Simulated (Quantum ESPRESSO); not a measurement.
A working Quantum ESPRESSO input for MoTe₂ (P1, 6 atoms in the cell) (DFT, PBEsol, plane waves, PSlibrary PAW (PBE) pseudopotentials):

```fortran
&control
   calculation = 'scf'
   prefix = 'scf'
   outdir = './tmp'
   pseudo_dir = './'
   verbosity = 'high'
   tprnfor = .true.
   tstress = .true.
/
&system
   ibrav = 0
   nat = 6
   ntyp = 2
   ecutwfc = 55
   ecutrho = 330
   occupations = 'smearing'
   smearing = 'fermi-dirac'
   degauss = 0.00147
   input_dft = 'pbesol'
/
&electrons
   conv_thr = 1.0d-10
   mixing_beta = 0.3
/
ATOMIC_SPECIES
Te   127.6000  Te.pbe-n-kjpaw_psl.1.0.0.UPF
Mo    95.9500  Mo.pbe-spn-kjpaw_psl.1.0.0.UPF
ATOMIC_POSITIONS angstrom
Te    1.7843531200    1.0238355983   12.2629107200
Te    1.7688633600   -1.0068833959    5.2585784400
Te    1.7733795200   -1.0217169541    1.6964471200
Te    1.7634812800    1.0281430003    8.6917612400
Mo    1.7595441600    1.0288715700    3.5018799600
Mo    1.7103785600   -1.0522437218   10.4684225200
K_POINTS automatic
5 5 1  0 0 0
CELL_PARAMETERS angstrom
   1.7600000000    -3.0484090000     0.0000000000
   1.7600000000     3.0484090000     0.0000000000
   0.0000000000     0.0000000000    13.9600000000
```

The run converged in 19 iterations: free energy E − TS -29208.7442 eV; top of the valence band (on the code's own zero) 9.94 eV; gap on the k-point mesh 0.65 eV; pressure 0.54 GPa; largest force (vector length) 1.184 eV/Å. Each of these slips is then made, one at a time:

(1)
```diff
-   ecutwfc = 55
-   ecutrho = 330
+   ecutwfc = 11
+   ecutrho = 66
```

(2)
```diff
-5 5 1  0 0 0
+5 5 1
```

Q: What happens in each case?

A: 
(1) A basis or grid far too coarse for these potentials. The run converged in 28 iterations without an error; against the sound input the free energy goes up by 23.7 eV/atom, the pressure goes from 0.54 to -241.6 GPa, the largest force goes from 1.184 to 1.374 eV/Å and the gap on the mesh goes from 0.651 to 1.038 eV. The full log also holds: “c_bands:  1 eigenvalues not converged”.

(2) An automatic mesh without its three shifts. The program stopped before any SCF iteration.
```
Error in routine card_kpoints (1):
end of file while reading automatic k points
```

The starting cell has typed, rounded lattice constants, without a prior relaxation at this level. Its atoms were displaced at random from the sites of space group no. 194. Spin-orbit coupling is off. In the base run, forces exceed 1 eV/Å.

Left out of this page: 4 runs of the series outside the window shown, repeating another row's setting, or not comparable; 1 run of the series stopped by limits of time or memory.
